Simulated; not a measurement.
```xyz
25
Lattice="4.1864 0.0000 0.0000 0.0000 4.1864 0.0000 0.0000 0.0000 20.3847" Properties=species:S:1:pos:R:3 pbc="T T T"
Pb     0.0000     0.0000     0.2411
O      2.0932     2.0932    -0.0713
Zr     2.0932     2.0932     2.1657
O      2.0932     0.0000     1.9059
O      0.0000     2.0932     1.9059
Pb     0.0000     0.0000     4.5516
O      2.0932     2.0932     4.1829
Zr     2.0932     2.0932     6.3807
O      2.0932     0.0000     6.1567
O      0.0000     2.0932     6.1567
K      0.0000     0.0000     8.5121
O      2.0932     2.0932     8.4307
Ta     2.0932     2.0932    10.4275
O      2.0932     0.0000    10.4125
O      0.0000     2.0932    10.4125
K      0.0000     0.0000    12.4264
O      2.0932     2.0932    12.3991
Ta     2.0932     2.0932    14.4097
O      2.0932     0.0000    14.3909
O      0.0000     2.0932    14.3909
K      0.0000     0.0000    16.3831
O      2.0932     2.0932    16.3724
Ta     2.0932     2.0932    18.4003
O      2.0932     0.0000    18.3859
O      0.0000     2.0932    18.3859
```

These are PBE (plane waves to 420 eV, PAW) values and carry that method's errors. Scalar-relativistic, without spin–orbit coupling; the runs are not spin-polarised; with elements this heavy it can move edges by tenths of an eV. Its k-point mesh 9×9×2, Fermi–Dirac width 0.05 eV.

This cell holds two materials in layers. Name them, and say how far the bulk of the one that doesn't set the in-plane lattice is strained when held on it, in plane and along the normal.

A (001) superlattice of 2 unit cells of PbZrO3 and 3 of KTaO3 (both in the cubic perovskite type), in-plane lattice that of PbZrO3; the cell holds Pb2O15Zr2K3Ta3 (PbZrO3 held in this type, which need not be the stable form; untilted, as the cell's symmetry holds it, where a distortion can lie lower; ending in P4mm with a mean c/a of 0.97, so no longer cubic).
```
Property                                                                                  Value
------------------------------------------------------------------------  ---------------------
strain of bulk KTaO3 held on this lattice, in plane and along the normal  +4.02 %, then -1.31 %
```
